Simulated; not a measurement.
Consider Rb in the bcc (W type) structure (space group Im-3m, No. 229; a = 5.6752 Å; relaxed with 0.1 eV smearing). Axes: x, y, z lie along the cube axes.

Method: PBE, spin-orbit coupling left out.

Before the change:

The pressure is 0.0 GPa.

Now apply this change: a pure shear with ε_xy = ε_yx = 0.0143; the atoms relax in the strained cell.

Predict the new energy relative to the base and pressure.

The energy goes up by 0.5 meV/atom; the pressure (mean of the normal stresses, compression positive) remains 0.0 GPa.

Stability against distortions was not tested. The final runs are not spin-polarised.
